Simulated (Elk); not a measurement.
## Worked example: self-consistent single point of Ca4Sb2O (I4/mmm, 7 atoms in the cell) in Elk

Method: PBEsol, all-electron FP-LAPW, Elk's shipped species files, default APW+lo basis (Elk 10.2.4).

This input was run:

```
tasks
  0

xctype
  22

rmtscf
  0.99

stype
  0

swidth
  0.0001

maxscl
  100

avec
   -4.4409036360    4.4409036360   15.4010411486
    4.4409036360   -4.4409036360   15.4010411486
    4.4409036360    4.4409036360  -15.4010411486

sppath
  './'

atoms
  3
  'Ca.in'
  4
  0.6649400000  0.6649400000  0.0000000000    0.0 0.0 0.0
  0.3350600000  0.3350600000  0.0000000000    0.0 0.0 0.0
  0.0000000000  0.5000000000  0.5000000000    0.0 0.0 0.0
  0.5000000000  0.0000000000  0.5000000000    0.0 0.0 0.0
  'Sb.in'
  2
  0.8610100000  0.8610100000  0.0000000000    0.0 0.0 0.0
  0.1389900000  0.1389900000  0.0000000000    0.0 0.0 0.0
  'O.in'
  1
  0.5000000000  0.5000000000  0.0000000000    0.0 0.0 0.0

ngridk
  4 4 4
```

The program printed (abridged):

```
│ Elk code version 10.2.4 │

All units are atomic (Hartree, Bohr, etc.)

│ Ground-state run starting from atomic densities │

Lattice vectors :
  -4.440903636       4.440903636       15.40104115
   4.440903636      -4.440903636       15.40104115
   4.440903636       4.440903636      -15.40104115

Unit cell volume      :    1214.934239
Brillouin zone volume :   0.2041676047

Muffin-tin inner radius fraction :   0.1000000000E-01

Nuclei treated as point charges

Species :    1 (Ca)
 parameters loaded from : Ca.in
 name : calcium
 nuclear charge    :   -20.00000000
 electronic charge :    20.00000000
 atomic mass :    73057.72469
 muffin-tin radius :    2.376000000
 number of radial points in muffin-tin :    497
 atomic positions (lattice), magnetic fields (Cartesian) :
   1 :   0.16494000  0.16494000  0.00000000    0.00000000  0.00000000  0.00000000
   2 :  -0.16494000 -0.16494000  0.00000000    0.00000000  0.00000000  0.00000000
   3 :   0.50000000  0.00000000  0.50000000    0.00000000  0.00000000  0.00000000
   4 :   0.00000000  0.50000000  0.50000000    0.00000000  0.00000000  0.00000000

Species :    2 (Sb)
 parameters loaded from : Sb.in
 name : antimony
 nuclear charge    :   -51.00000000
 electronic charge :    51.00000000
 atomic mass :    221954.9019
 muffin-tin radius :    2.574000000
 number of radial points in muffin-tin :    597
 atomic positions (lattice), magnetic fields (Cartesian) :
   1 :   0.36101000  0.36101000  0.00000000    0.00000000  0.00000000  0.00000000
   2 :  -0.36101000 -0.36101000  0.00000000    0.00000000  0.00000000  0.00000000

Species :    3 (O)
 parameters loaded from : O.in
 name : oxygen
 nuclear charge    :   -8.000000000
 electronic charge :    8.000000000
 atomic mass :    29165.12202
 muffin-tin radius :    1.782000000
 number of radial points in muffin-tin :    297
 atomic positions (lattice), magnetic fields (Cartesian) :
   [... lines left out ...]
Maximum (1/2)|G+k|²                   :    4.445039239
Maximum |G| for potential and density :    12.00000000
 potential will be trimmed for |G| > 2 gkmax
Constant for pseudocharge density :    8
Radial integration step length :    4

G-vector grid sizes :     64    64    64
Number of G-vectors :    35375

Maximum angular momentum used for
 APW functions                      :    8
 outer part of muffin-tin           :    6
 inner part of muffin-tin           :    1

Total nuclear charge    :   -190.0000000
Total core charge       :    114.0000000
Total valence charge    :    76.00000000
Total excess charge     :    0.000000000
Total electronic charge :    190.0000000

Effective Wigner radius, rₛ :    1.151428179

Number of empty states         :   28
Total number of valence states :   66
Total number of core states    :  114

Total number of local-orbitals :   67

Exchange-correlation functional :     22     0     0
 PBEsol, Phys. Rev. Lett. 100, 136406 (2008)
 gradient requirement :    1
 generalised gradient approximation (GGA)

Smearing type :    0
 Gaussian
Smearing width :   0.1000000000E-03
Effective electronic temperature (K) :    31.57750248

Mixing type :    3
 Broyden mixing, J. Phys. A: Math. Gen. 17, L317 (1984)

Kohn-Sham potential initialised from atomic data
│ Self-consistent loop started │
│ Loop number : 1 │
 total energy                :     -15772.1855695
│ Loop number : 2 │
 total energy                :     -15772.0072674
RMS change in Kohn-Sham potential (target) :   0.6939665057     (  0.1000000000E-05)
Absolute change in total energy (target)   :   0.1783021209     (  0.1000000000E-03)
│ Loop number : 3 │
 total energy                :     -15771.8049712
RMS change in Kohn-Sham potential (target) :   0.6853943560     (  0.1000000000E-05)
Absolute change in total energy (target)   :   0.2468717436     (  0.1000000000E-03)
│ Loop number : 4 │
 total energy                :     -15767.2629478
RMS change in Kohn-Sham potential (target) :   0.4939280136     (  0.1000000000E-05)
Absolute change in total energy (target)   :    4.603741268     (  0.1000000000E-03)
│ Loop number : 5 │
 total energy                :     -15759.7711431
RMS change in Kohn-Sham potential (target) :   0.1851361898     (  0.1000000000E-05)
Absolute change in total energy (target)   :    8.642740085     (  0.1000000000E-03)
   [... lines left out ...]
Absolute change in total energy (target)   :   0.3250585616E-02 (  0.1000000000E-03)
│ Loop number : 13 │
 total energy                :     -15755.4101139
RMS change in Kohn-Sham potential (target) :   0.1659847608E-04 (  0.1000000000E-05)
Absolute change in total energy (target)   :   0.1633346123E-02 (  0.1000000000E-03)
│ Loop number : 14 │
 total energy                :     -15755.4095140
RMS change in Kohn-Sham potential (target) :   0.2603259191E-05 (  0.1000000000E-05)
Absolute change in total energy (target)   :   0.1008203806E-02 (  0.1000000000E-03)
│ Loop number : 15 │
 total energy                :     -15755.4094553
RMS change in Kohn-Sham potential (target) :   0.1347341746E-05 (  0.1000000000E-05)
Absolute change in total energy (target)   :   0.3107367484E-03 (  0.1000000000E-03)
│ Loop number : 16 │
 total energy                :     -15755.4094346
RMS change in Kohn-Sham potential (target) :   0.4285292817E-06 (  0.1000000000E-05)
Absolute change in total energy (target)   :   0.9838497863E-04 (  0.1000000000E-03)
Convergence targets achieved

│ Loop number : 17 │

Energies :
 Fermi                       :     0.177132979231
 sum of eigenvalues          :     -9470.53744554
 electron kinetic            :      16488.9739268
 core electron kinetic       :      15998.4971785
 Coulomb                     :     -31758.7253218
 Coulomb potential           :     -25322.3305759
 nuclear-nuclear             :     -1348.89416632
 electron-nuclear            :     -35497.3317350
 Hartree                     :      5087.50057957
 Madelung                    :     -19097.5600338
 xc potential                :     -637.180796457
 exchange                    :     -475.410816214
 correlation                 :     -10.2472178421
 total energy                :     -15755.4094290

Density of states at Fermi energy :   0.8600938219E-05
 (states/Hartree/unit cell)

Estimated indirect band gap :   0.3369301600E-01
 from k-point      1 to k-point     13
Estimated direct band gap   :   0.4399229841E-01
 at k-point     12

Charges :
 core                        :    114.0000000
 valence                     :    76.00000000
 interstitial                :    11.57664903
 muffin-tins (core leakage)
  species :    1 (Ca)
   atom    1                 :    18.11026121     (  0.2483954908E-07)
   atom    2                 :    18.11026121     (  0.2483954908E-07)
   atom    3                 :    18.24420162     (  0.2519644049E-07)
   atom    4                 :    18.24420162     (  0.2519644049E-07)
  species :    2 (Sb)
   atom    1                 :    49.07463307     (  0.9200388393E-03)
   atom    2                 :    49.07463307     (  0.9200388393E-03)
  species :    3 (O)
   atom    1                 :    7.565159164     (  0.1097320323E-07)
 total in muffin-tins        :    178.4233510
 total calculated charge     :    190.0294560
 total charge                :    190.0000000
 error                       :   0.2945604731E-01

│ Self-consistent loop stopped │
```

The run converged in 17 iterations. The count includes the last loop, which Elk runs after its targets are met.

The starting cell comes from a database of computed structures (which also holds hypothetical and non-ambient phases and stackings), without a prior relaxation at this level. Spin-orbit coupling is off. Values depend on the basis (sphere radii, cutoffs, local orbitals), which need not be converged.
